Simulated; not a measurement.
One structure in several materials: (110) film, 3 layers, bare. Model cells with vacuum, each cut from its own PBE crystal and relaxed in the symmetry of the start; in-plane lattice held, smallest surface cell. Spin was allowed only where a name says so.

Candidates: GaSb (zinc blende); CdS (zinc blende, the less common polytype); InP (zinc blende); GaN (zinc blende, the less common polytype). Scalar-relativistic, no spin-orbit coupling. Gaps are taken between the highest filled and lowest empty band, by electron count, on the k-mesh of each run (4×6×1 to 6×8×1 points); between those points a gap can be smaller or closed.

Question: Order them by gap (lowest first) at the level PBE run with an electronic-structure code.

Answer: GaSb (zinc blende) (0.12 eV), InP (zinc blende) (0.74 eV), GaN (zinc blende, the less common polytype) (1.2 eV), CdS (zinc blende, the less common polytype) (1.7 eV)
